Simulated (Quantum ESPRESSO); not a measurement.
## Sensitivity of a calculation on Ba₅Al₅Pb (P-6m2, 11 atoms in the cell) to its settings

```
CELL_PARAMETERS angstrom
      6.09149     0.00000     0.00000
     -3.04575     5.27538     0.00000
      0.00000     0.00000    11.32119
ATOMIC_POSITIONS crystal
  Ba 0.66667 0.33333 0.20183
  Ba 0.66667 0.33333 0.79817
  Ba 0.00000 0.00000 0.32881
  Ba 0.00000 0.00000 0.67119
  Ba 0.33333 0.66667 0.00000
  Al 0.33333 0.66667 0.32590
  Al 0.33333 0.66667 0.67410
  Al 0.51052 0.02103 0.50000
  Al 0.51052 0.48949 0.50000
  Al 0.97897 0.48949 0.50000
  Pb 0.00000 0.00000 0.00000
```

Base run A: LDA (PW92), PseudoDojo standard norm-conserving (LDA) pseudopotentials (Quantum ESPRESSO), self-consistent single point.

Its settings: ecutwfc = 60 Ry; occupations = smearing; smearing = marzari-vanderbilt; degauss = 0.0073499 Ry; potentials = {Ba: Ba.upf, Al: Al.upf, Pb: Pb.upf}; K_POINTS = automatic 4 4 2 0 0 0; conv_thr = 1e-10 Ry.

The starting cell comes from a database of computed structures (which also holds hypothetical and non-ambient phases and stackings), without a prior relaxation at this level.

ΔF is the free energy per atom less that of run A. 

```json
[
 {"run": "A", "change": "base", "ΔF (meV/atom)": "0.00", "pressure (GPa)": "-2.76", "largest force (eV/Å)": "0.132"},
 {"run": "B", "change": "conv_thr: 1e-10 Ry → 7.3e-10 Ry", "ΔF (meV/atom)": "0.00", "pressure (GPa)": "-2.76", "largest force (eV/Å)": "0.132"},
 {"run": "C", "change": "degauss: 0.0073499 Ry → 0.02205 Ry", "ΔF (meV/atom)": "2.1", "pressure (GPa)": "-2.78", "largest force (eV/Å)": "0.109"},
 {"run": "D", "change": "smearing: marzari-vanderbilt → fermi-dirac", "ΔF (meV/atom)": "-7.5", "pressure (GPa)": "-2.75", "largest force (eV/Å)": "0.144"},
 {"run": "E", "change": "nbnd: default → 72", "ΔF (meV/atom)": "0.00", "pressure (GPa)": "-2.76", "largest force (eV/Å)": "0.132"},
 {"run": "F", "change": "mixing_ndim: default → 12", "ΔF (meV/atom)": "0.00", "pressure (GPa)": "-2.76", "largest force (eV/Å)": "0.132"}
]
```

Run D against A: The free energy drops by 7.5 meV/atom, the pressure moves little (-2.76 to -2.75 GPa) and the largest force goes from 0.132 to 0.144 eV/Å.

Run C against A: The free energy goes up by 2.1 meV/atom, the pressure hardly changes (-2.76 to -2.78 GPa) and the largest force goes from 0.132 to 0.109 eV/Å.
